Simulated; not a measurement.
Base system: KTaO3 in the cubic perovskite structure (space group Pm-3m, No. 221; a = 3.989 Å). Axes: x, y, z lie along the cube axes.

Computed with r2SCAN, PAW, 500 eV (without spin-orbit coupling), earlier PAW set.

For the base:

The pressure is 0.01 GPa and the band gap is 2.64 eV.

Now apply this change: the cell is stretched by 5.55 % along z with no lateral relaxation; the atoms stay on their centrosymmetric sites (P4/mmm), where symmetry makes the forces zero, so Ta can't move off-centre.

Problem. How does this affect the pressure, band gap and energy relative to the base?

Solution. The pressure (mean of the normal stresses, compression positive) shrinks by 9.10 GPa to -9.09 GPa; the band gap shrinks by 0.22 eV to 2.42 eV; the energy increases by 47 meV/atom.

With Ta present, leaving out spin-orbit coupling can change the band edges. No phonon test of stability was made, and a polar distortion, which such a stretch favours in this incipient ferroelectric, could lower the strained cell's energy and change its gap and pressure.
